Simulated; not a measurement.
Terminations of the (210) face of zinc-blende InSb against the chemical potential of Sb. Δμ(Sb) runs from -0.25 eV (In-rich) to 0 (Sb-rich), a span set by the bulk's formation energy; reservoirs: tetragonal indium, rhombohedral Sb. Values are surface energies in J/m², without vibrational terms. Labels give the top and bottom planes; other terminations than these are not in the comparison.

The numbers are results of PBE (plane waves to 420 eV, PAW), not measurements.

| Δμ(Sb) (eV) | Sb / Sb (excess 1 Sb) | In / In (excess 1 In) |
|---|---|---|
| -0.25 | 0.57 | 0.53 |
| -0.20 | 0.56 | 0.54 |
| -0.15 | 0.55 | 0.54 |
| -0.10 | 0.54 | 0.55 |
| -0.05 | 0.54 | 0.56 |
| 0.00 | 0.53 | 0.57 |
